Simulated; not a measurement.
Step 1 of the relaxation of Mo vacancy in tetragonal MoSi2, charge 0: positions (Å) and forces (eV/Å). All values below come from PBE, PAW (plane waves to 420 eV). 4×4×4 shifted k-points, no spin polarisation. The relaxation began from host sites. No random moves were made, so the site's symmetry is held.

```
53
Lattice="9.6511 0.0000 0.0000 0.0000 9.6511 0.0000 0.0000 0.0000 7.8726" Properties=species:S:1:pos:R:3:forces:R:3 pbc="T T T"
Mo     1.6085     1.6085     3.9363   -0.0747   -0.0747    0.0000
Si     0.0000     0.0000     2.6378    0.0000    0.0000    0.0750
Si     0.0000     0.0000     5.2348    0.0000    0.0000   -0.0750
Si     1.6085     1.6085     1.2985   -0.2393   -0.2393   -0.4274
Si     1.6085     1.6085     6.5741   -0.2393   -0.2393    0.4274
Mo     0.0000     3.2170     0.0000    0.0000    0.2431    0.0000
Mo     1.6085     4.8255     3.9363    0.0406    0.0000    0.0000
Si     0.0000     3.2170     2.6378    0.0000    0.0322   -0.0915
Si     0.0000     3.2170     5.2348    0.0000    0.0322    0.0915
Si     1.6085     4.8255     1.2985    0.1128    0.0000    0.0476
Si     1.6085     4.8255     6.5741    0.1128    0.0000   -0.0476
Mo     0.0000     6.4341     0.0000    0.0000   -0.2431    0.0000
Mo     1.6085     8.0426     3.9363   -0.0747    0.0747    0.0000
Si     0.0000     6.4341     2.6378    0.0000   -0.0322   -0.0915
Si     0.0000     6.4341     5.2348    0.0000   -0.0322    0.0915
Si     1.6085     8.0426     1.2985   -0.2393    0.2393   -0.4274
Si     1.6085     8.0426     6.5741   -0.2393    0.2393    0.4274
Mo     3.2170     0.0000     0.0000    0.2431    0.0000    0.0000
Mo     4.8255     1.6085     3.9363    0.0000    0.0406    0.0000
Si     3.2170     0.0000     2.6378    0.0322    0.0000   -0.0915
Si     3.2170     0.0000     5.2348    0.0322    0.0000    0.0915
Si     4.8255     1.6085     1.2985    0.0000    0.1128    0.0476
Si     4.8255     1.6085     6.5741    0.0000    0.1128   -0.0476
Mo     3.2170     3.2170     0.0000    0.0660    0.0660    0.0000
Mo     4.8255     4.8255     3.9363    0.0000    0.0000    0.0000
Si     3.2170     3.2170     2.6378   -0.0708   -0.0708   -0.0439
Si     3.2170     3.2170     5.2348   -0.0708   -0.0708    0.0439
Si     4.8255     4.8255     1.2985    0.0000    0.0000   -0.2351
Si     4.8255     4.8255     6.5741    0.0000    0.0000    0.2351
Mo     3.2170     6.4341     0.0000    0.0660   -0.0660    0.0000
Mo     4.8255     8.0426     3.9363    0.0000   -0.0406    0.0000
Si     3.2170     6.4341     2.6378   -0.0708    0.0708   -0.0439
Si     3.2170     6.4341     5.2348   -0.0708    0.0708    0.0439
Si     4.8255     8.0426     1.2985    0.0000   -0.1128    0.0476
Si     4.8255     8.0426     6.5741    0.0000   -0.1128   -0.0476
Mo     6.4341     0.0000     0.0000   -0.2431    0.0000    0.0000
Mo     8.0426     1.6085     3.9363    0.0747   -0.0747    0.0000
Si     6.4341     0.0000     2.6378   -0.0322    0.0000   -0.0915
Si     6.4341     0.0000     5.2348   -0.0322    0.0000    0.0915
Si     8.0426     1.6085     1.2985    0.2393   -0.2393   -0.4274
Si     8.0426     1.6085     6.5741    0.2393   -0.2393    0.4274
Mo     6.4341     3.2170     0.0000   -0.0660    0.0660    0.0000
Mo     8.0426     4.8255     3.9363   -0.0406    0.0000    0.0000
Si     6.4341     3.2170     2.6378    0.0708   -0.0708   -0.0439
Si     6.4341     3.2170     5.2348    0.0708   -0.0708    0.0439
Si     8.0426     4.8255     1.2985   -0.1128    0.0000    0.0476
Si     8.0426     4.8255     6.5741   -0.1128    0.0000   -0.0476
Mo     6.4341     6.4341     0.0000   -0.0660   -0.0660    0.0000
Mo     8.0426     8.0426     3.9363    0.0747    0.0747    0.0000
Si     6.4341     6.4341     2.6378    0.0708    0.0708   -0.0439
Si     6.4341     6.4341     5.2348    0.0708    0.0708    0.0439
Si     8.0426     8.0426     1.2985    0.2393    0.2393   -0.4274
Si     8.0426     8.0426     6.5741    0.2393    0.2393    0.4274
```

The cell's energy here lies 0.16 eV above the relaxed end, reached after 5 steps.
